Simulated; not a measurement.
## Sr3BiN, response to strain

Base system: Sr$_{3}$BiN in the anti-perovskite structure (space group Pm-3m, No. 221; a = 5.2241 Å; a cell from a computed database, its experimental status unchecked). Axes: x, y, z lie along the cube axes.

Strains are applied to the cell and any free atomic positions relax; under biaxial strain the out-of-plane vector relaxes too.

Computed with Kohn–Sham DFT with the r2SCAN functional, run with PAW and 500 eV plane waves, no spin-orbit coupling, earlier PAW set.

| case | space group | shortest interatomic distance |
|---|---|---|
| base | Pm-3m (No. 221) | 2.612 Å |
| biaxial strain +0.14 %, plane normal [001], relaxed out of plane | P4/mmm (No. 123) | 2.610 Å |
| biaxial strain −3.05 %, plane normal [111], relaxed out of plane | R-3m (No. 166) | ? |
| isotropic strain −3.34 % | Pm-3m (No. 221) | 2.525 Å |
| isotropic strain −2.35 % | Pm-3m (No. 221) | 2.551 Å |
| isotropic strain +1.59 % | Pm-3m (No. 221) | 2.654 Å |
| uniaxial strain ε_zz = −2.80 % | P4/mmm (No. 123) | 2.539 Å |
| tensor shear ε_xz = +0.45 % | Cmmm (No. 65) | 2.612 Å |

What belongs in the blanks?


- biaxial strain −3.05 %, plane normal [111], relaxed out of plane, shortest interatomic distance: 2.572 Å

No phonon test of stability was made.
